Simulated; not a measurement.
Base system: MgO in the rock salt structure (space group Fm-3m, No. 225; a = 4.214 Å).

All numbers come from an electronic-structure code, PBEsol, PAW, cutoff 420 eV, spin-orbit coupling left out.

Its conduction minimum is a single valley at Γ with mass 0.34 mₑ.

The change: electron doping at 1.0×10^21 cm⁻³ (0.0187 per cell), with a uniform compensating background at fixed cell and a 300 K Fermi–Dirac width.

Problem. Where would a parabolic band put the Fermi level, and where does the calculation put it?

Solution. k_F = (3π²n)^(1/3) = 0.309 Å⁻¹, so ħ²k_F²/2m = 1.1 eV above the band edge at zero temperature. The calculation gives 0.85 eV (to 0.05 eV), clearly below the parabolic estimate: away from Γ the conduction band rises more slowly than a parabola with the band-edge mass.

Carriers are added with a uniform compensating background; total energy and stress of such cells depend on the potential's zero and are not compared; many-body gap narrowing is missing at this level. Band values are those at the edges of the band gap. Effective masses come from finite differences of ±0.01 Å⁻¹. Stability against distortions was not tested.
